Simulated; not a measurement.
The reference is AlRu in the CsCl type structure (space group Pm-3m, No. 221; a = 2.9770 Å; relaxed with 0.1 eV smearing). Axes: x, y, z lie along the cube axes.

All numbers come from PBEsol (PAW; 420 eV plane waves; without spin-orbit coupling).

Before the change:

The shortest interatomic distance comes out as 2.578 Å.

It is then changed as follows: the cell is compressed by 2.50 % along z with no lateral relaxation; the atoms relax in the strained cell.

**Question.** How does this affect the stress?

**Answer.** The stress (xx, yy, zz, yz, xz, xy; compression positive) is (4.3, 4.3, 9.3, 0.0, 0.0, 0.0) GPa.

**Question.** Estimate the effect on the shortest interatomic distance.

**Answer.** The shortest interatomic distance shrinks by 0.021 Å (2.578 Å → 2.557 Å).

Whether these cells are dynamically stable was not tested. All final runs are without spin polarisation.
